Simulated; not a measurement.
**How far to go with the k-point mesh: SnO2 (Cmm2, 6 atoms in the cell)**

```xyz
6
Lattice="4.7258 0.0000 0.0000 0.0000 4.7258 0.0000 0.0000 0.0000 3.1804" Properties=species:S:1:pos:R:3 pbc="T T T"
Sn     0.0000     0.0000     0.0500
Sn     2.3629     2.3629     1.5902
O      1.4508     1.4508     0.0000
O      3.8137     0.9121     1.5902
O      0.9121     3.8137     1.5902
O      3.2750     3.2750     0.0000
```

Computed with PBE (plane waves, PAW).

Base settings: basis.ecutwfc = 420 eV; kpoints.mp_grid.grid = 5 5 8; hamiltonian.xc = pbe; hamiltonian.pseudopotentials = {kind: paw} (the program's default PAW files); scf.occupations.method = fermi_dirac; scf.occupations.width = 0.01 eV.

The second cell is the first with its lattice scaled by 0.98.

Only quantities that move along the ladder and can be compared are tabulated.

The count of work is k-points × plane waves × bands × iterations; it is no time. Core times come from one kind of shared machine, to one figure; runs under 30 s give none.

The starting cell has typed, rounded lattice constants, without a prior relaxation at this level. Its lattice was rescaled by up to half a per cent. One atom was moved a little off its site on purpose. In the base run, with a pressure of about 13 GPa the cell is away from its equilibrium volume at this level. In the base run, forces exceed 1 eV/Å. The program's pressure includes its estimate of the finite-basis (Pulay) stress.

Steps (kpoints.mp_grid.grid): 1 1 2; 2 2 2; 2 2 3; 3 3 4; 3 3 5; 4 4 5; 4 4 6; 5 5 7; 5 5 8; 6 6 8; 6 6 9; 7 7 10; 8 8 11; 8 8 12; 9 9 13; 10 10 15; 11 11 16; 12 12 18; 14 14 20; 15 15 22.

### Question
What is the coarsest kpoints.mp_grid.grid that holds the pressure within 0.5 GPa of the last step, with all finer ones?

### Answer
2 2 2, at 0.0091 of the last step's count of work; the step before is off by 4.4 GPa.

### Question
What is the coarsest kpoints.mp_grid.grid that holds the free energy within 0.5 meV/atom of the last step, with all finer ones?

### Answer
4 4 5, at 0.027 of the last step's count of work; the step before is off by 0.98 meV/atom.

| kpoints.mp_grid.grid | free energy less the last step's (meV/atom) | energy of the compressed cell less the first (meV/atom) | pressure (GPa) | largest difference of a force vector from the last step's (eV/Å) | gap on the mesh (eV) | count of work / last | core time / last (rough) |
|---|---|---|---|---|---|---|---|
| 1 1 2 | 145.98 | 72.23 | 8.50 | 0.107 | 1.276 | 0.0030 | – |
| 2 2 2 | 90.99 | 91.28 | 13.01 | 0.110 | 1.317 | 0.0091 | – |
| 2 2 3 | 15.79 | 89.65 | 12.63 | 0.009 | 1.347 | 0.0078 | – |
| 3 3 4 | 2.35 | 90.44 | 12.85 | 0.001 | 1.358 | 0.016 | – |
| 3 3 5 | 0.98 | 90.51 | 12.88 | 0.001 | 1.359 | 0.016 | – |
| 4 4 5 | 0.42 | 90.67 | 12.91 | 0.000 | 1.360 | 0.027 | – |
| 4 4 6 | 0.19 | 90.68 | 12.92 | 0.000 | 1.360 | 0.036 | – |
| 5 5 7 | 0.05 | 90.61 | 12.92 | 0.000 | 1.361 | 0.047 | – |
| 5 5 8 | 0.04 | 90.65 | 12.93 | 0.000 | 1.361 | 0.059 | – |
| 6 6 8 | 0.02 | 90.66 | 12.93 | 0.000 | 1.361 | 0.085 | – |
| 6 6 9 | 0.02 | 90.66 | 12.93 | 0.000 | 1.361 | 0.085 | – |
| 7 7 10 | 0.00 | 90.69 | 12.93 | 0.000 | 1.361 | 0.12 | – |
| 8 8 11 | 0.01 | 90.67 | 12.93 | 0.000 | 1.361 | 0.16 | – |
| 8 8 12 | 0.00 | 90.68 | 12.93 | 0.000 | 1.361 | 0.19 | 0.2 |
| 9 9 13 | 0.01 | 90.67 | 12.93 | 0.000 | 1.361 | 0.23 | 0.3 |
| 10 10 15 | 0.01 | 90.70 | 12.93 | 0.000 | 1.361 | 0.32 | 0.4 |
| 11 11 16 | 0.00 | 90.68 | 12.93 | 0.000 | 1.361 | 0.42 | 0.3 |
| 12 12 18 | 0.00 | 90.68 | 12.93 | 0.000 | 1.361 | 0.56 | 0.6 |
| 14 14 20 | 0.00 | 90.68 | 12.93 | 0.000 | 1.361 | 0.82 | 1.0 |
| 15 15 22 | 0.00 | 90.69 | 12.93 | 0.000 | 1.361 | 1.0 | 1 |

The energy difference between the two cells stays within 1 meV/atom of the last step's from 3 3 4 on, the total only from 3 3 5 on: much of the error is common to both cells and cancels.

Keys are those of the program.
